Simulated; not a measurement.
Start of a relaxation of hcp Re (1 0 0) on 4H silicon carbide (0 0 1) (film strained to the substrate, started from cuts of the bulks and a machine-learned relaxation; slabs Si24C24 and Re16, which can lie off the formulas), prepared with a machine-learned potential:

```
CELL_PARAMETERS angstrom
      5.35912     0.00000     0.01415
     -2.67956     4.64113    -0.04490
     -3.26344     1.41202    29.80465
ATOMIC_POSITIONS crystal
  Si 0.07663 0.99777 0.12117
  Si 0.41092 0.66245 0.12153
  Si 0.74251 0.32836 0.12148
  Si 0.15764 0.94100 0.29097
  Si 0.49098 0.60766 0.29096
  Si 0.82424 0.27428 0.29097
  Si 0.45018 0.96766 0.20619
  Si 0.78430 0.63468 0.20620
  Si 0.11716 0.30106 0.20623
  Si 0.37798 0.36319 0.03588
  Si 0.69578 0.02155 0.03596
  Si 0.03670 0.68619 0.03757
  C  0.10693 0.97442 0.18438
  C  0.44077 0.64030 0.18470
  C  0.77333 0.30666 0.18465
  C  0.02759 0.03227 0.01705
  C  0.35574 0.69640 0.01161
  C  0.69477 0.36465 0.01219
  C  0.48083 0.94659 0.26962
  C  0.81439 0.61334 0.26963
  C  0.14759 0.27988 0.26964
  C  0.40163 0.33812 0.09906
  C  0.73053 0.00222 0.09911
  C  0.06690 0.66779 0.10011
  Si 0.23621 0.90329 0.46078
  Si 0.56862 0.56798 0.46057
  Si 0.90413 0.23588 0.46057
  Si 0.31274 0.85872 0.62760
  Si 0.65897 0.54981 0.63348
  Si 0.96805 0.20356 0.63361
  Si 0.60926 0.88867 0.54469
  Si 0.93906 0.55333 0.54491
  Si 0.27526 0.22232 0.54718
  Si 0.53154 0.25242 0.37590
  Si 0.86477 0.91904 0.37588
  Si 0.19816 0.58595 0.37588
  C  0.26451 0.89530 0.52449
  C  0.59491 0.55624 0.52433
  C  0.93493 0.22676 0.52433
  C  0.18815 0.92455 0.35443
  C  0.52139 0.59103 0.35443
  C  0.85485 0.25780 0.35443
  C  0.64089 0.87888 0.60750
  C  0.96640 0.54186 0.60800
  C  0.30509 0.21134 0.61308
  C  0.56041 0.24040 0.43953
  C  0.89269 0.90664 0.43951
  C  0.22664 0.57459 0.43951
  Re 0.85904 0.14682 0.71589
  Re 0.82939 0.64565 0.71554
  Re 0.33961 0.16353 0.69181
  Re 0.31697 0.65211 0.70256
  Re 0.94206 0.41323 0.79618
  Re 0.91809 0.90049 0.80036
  Re 0.42061 0.40470 0.77812
  Re 0.41964 0.92441 0.77639
  Re 0.92492 0.60740 0.87904
  Re 0.92744 0.12741 0.88042
  Re 0.42803 0.62794 0.85696
  Re 0.40587 0.11222 0.86090
  Re 0.02940 0.88921 0.95420
  Re 0.00689 0.36341 0.96454
  Re 0.48803 0.84752 0.94096
  Re 0.51893 0.37607 0.94151
```

The numbers are results of PBE (plane waves to 420 eV, PAW), not measurements. Scalar-relativistic, without spin–orbit coupling; the runs are not spin-polarised. Its k-point mesh 6×6×1, Fermi–Dirac width 0.05 eV.

Held fixed: cell quantities a, b, gamma; free forces relaxed under 0.04 eV/Å.

### Question
What does it relax into, and how much energy is released?

### Answer
The energy falls by 1.352 eV, and the end has space group P1.

```
CELL_PARAMETERS angstrom
      5.35889    -0.00070    -0.05095
     -2.67953     4.64122    -0.03674
     -3.62610     1.25700    30.00519
ATOMIC_POSITIONS crystal
  Si 0.05389 0.98733 0.12168
  Si 0.38863 0.65259 0.12223
  Si 0.72012 0.31791 0.12225
  Si 0.16197 0.95494 0.29101
  Si 0.49532 0.62160 0.29098
  Si 0.82863 0.28828 0.29097
  Si 0.44115 0.97042 0.20653
  Si 0.77506 0.63741 0.20651
  Si 0.10819 0.30369 0.20661
  Si 0.34576 0.33695 0.03700
  Si 0.65359 0.99065 0.03702
  Si 0.99695 0.66836 0.03869
  C  0.09462 0.97504 0.18521
  C  0.42789 0.64070 0.18553
  C  0.76147 0.30748 0.18554
  C  0.98631 0.00973 0.01897
  C  0.31265 0.66726 0.01499
  C  0.65868 0.33630 0.01532
  C  0.48178 0.95873 0.27008
  C  0.81549 0.62561 0.27007
  C  0.14866 0.29201 0.27013
  C  0.37709 0.32517 0.10098
  C  0.70461 0.98849 0.10101
  C  0.04120 0.65585 0.10180
  Si 0.26943 0.92410 0.46001
  Si 0.60275 0.58969 0.45984
  Si 0.93743 0.25768 0.45988
  Si 0.38456 0.89319 0.62721
  Si 0.71895 0.57043 0.63376
  Si 0.03470 0.22427 0.62921
  Si 0.65786 0.90804 0.54384
  Si 0.98906 0.57389 0.54440
  Si 0.32480 0.24263 0.54493
  Si 0.54923 0.27254 0.37548
  Si 0.88248 0.93931 0.37547
  Si 0.21595 0.60623 0.37545
  C  0.30973 0.91243 0.52349
  C  0.64300 0.57766 0.52320
  C  0.97851 0.24626 0.52322
  C  0.20237 0.94329 0.35434
  C  0.53575 0.60986 0.35433
  C  0.86909 0.27662 0.35433
  C  0.69911 0.89718 0.60647
  C  0.02540 0.56252 0.60801
  C  0.36851 0.23418 0.60928
  C  0.58992 0.26066 0.43903
  C  0.92290 0.92752 0.43901
  C  0.25670 0.59483 0.43899
  Re 0.82299 0.11752 0.72170
  Re 0.81472 0.63559 0.72025
  Re 0.34318 0.16637 0.69402
  Re 0.26064 0.62303 0.69880
  Re 0.87702 0.37650 0.80016
  Re 0.86480 0.86720 0.80268
  Re 0.34555 0.36549 0.77431
  Re 0.36361 0.87913 0.77363
  Re 0.93098 0.60062 0.88107
  Re 0.90537 0.09525 0.88290
  Re 0.41180 0.60895 0.85452
  Re 0.40114 0.10791 0.85569
  Re 0.02135 0.88527 0.95469
  Re 0.95810 0.33862 0.96552
  Re 0.44367 0.81849 0.93572
  Re 0.48578 0.35346 0.93690
```
